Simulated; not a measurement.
How the bulk modulus B0 of KNbO3 (model structure, started from the tetragonal perovskite type, P4mm, No. 99, 5 atoms in the cell; like a known high-temperature phase) moves with the method

No measured value is used here.

```json
[
 {"level (code)": "LDA", "value (GPa)": "170", "cell (Å³/atom)": "12.42"},
 {"level (code)": "PBEsol", "value (GPa)": "130", "cell (Å³/atom)": "12.82"},
 {"level (code)": "r²SCAN", "value (GPa)": "117", "cell (Å³/atom)": "12.99"}
]
```

LDA, PBEsol, r²SCAN: the bulk modulus is −V dP/dV from two relaxed cells at ±2 % in volume. Each level is taken at its own relaxed cell. Cutoffs differ between the levels. The program's density-functional and Hartree–Fock values are scalar-relativistic unless marked +SOC, with PAW data made under PBE.

A model structure was made by putting elements into a prototype or built by hand; here it ended with the formula and space group of a phase in our tables.

The program is an electronic-structure code.
